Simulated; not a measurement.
# A computed series for Ge: response to strain

The reference is Ge in the diamond structure (space group Fd-3m, No. 227; a = 5.761 Å). Axes: x, y, z lie along the cube axes.

Strains are applied to the cell and any free atomic positions relax; under biaxial strain the out-of-plane vector relaxes too.

The values are results of PBE/PAW, scalar-relativistic without spin-orbit coupling, not measurements.

Candidates:
(a) uniaxial strain ε_xx = +1.66 %
(b) biaxial strain +1.70 %, plane normal [001], relaxed out of plane
(c) isotropic strain −5.25 %
(d) isotropic strain −0.37 %
(e) isotropic strain −4.93 %

Notes on the quantities. energy relative to the base: free energy F.

**Question.** Order them by energy relative to the base, highest first.

**Answer.** (c) isotropic strain −5.25 % (+134 meV/atom), (e) isotropic strain −4.93 % (+117 meV/atom), (b) biaxial strain +1.70 %, plane normal [001], relaxed out of plane (+4.6 meV/atom), (a) uniaxial strain ε_xx = +1.66 % (+2.0 meV/atom), (d) isotropic strain −0.37 % (+0.6 meV/atom)

A case with no gap was solved on a k-mesh chosen for an insulator, which is coarse for it. No phonon test of stability was made.
